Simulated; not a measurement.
H on the (0001) surface of wurtzite GaN (2x2 N adatom at H3; a constructed slab, bottom: 3 H on 4 bottom sites), one in a cell of 36 Å², started at the site 'over Ga at depth 1.1 Å'

Host crystal: wurtzite GaN, with a band gap (PBE, scalar-relativistic without spin-orbit coupling).

Level of theory: r2SCAN, at the PBE geometry and the start's symmetry (plane waves to 500 eV, PAW).

Slab: 45 atoms, 13.4 Å thick at the start with caps and adatoms under the adsorbate (thin: gaps and levels are the slab's own); k 4x4x1, smearing 0.01 eV, dipole-corrected; single point; on the structure that PBE left under its start's symmetry; spin-polarised, ending with about 0.1 μB a cell, a value that depends on the mesh; orders that need a larger cell were not tried, no spin-orbit, no U, no dispersion correction. The slab shows no gap over 0.04 eV on its mesh. The program's check for a lower electronic state was not made. At the end it is bonded to N. In D3-corrected PBE it is, or lies within 0.03 eV of, the lowest of the starts that converged.

```yaml
adsorption energy against ½ H2(g) at the same level: -1.49 eV
change_of_the_step_from_the_bottom_to_the_top_vacuum_level_against_the_clean_slab: -1.82 eV
height of the binding atom over the mean of the host atoms within 0.3 Å of the top one: 102.4 pm
nearest_host_atoms_of_the_binding_atom: N at 1.02 Å, Ga at 2.80 Å, Ga at 2.80 Å
caution: the clean host was not checked against rearrangement in a larger or rattled cell
```

A negative adsorption energy means that the adsorbate is more stable on the surface than in its reference.
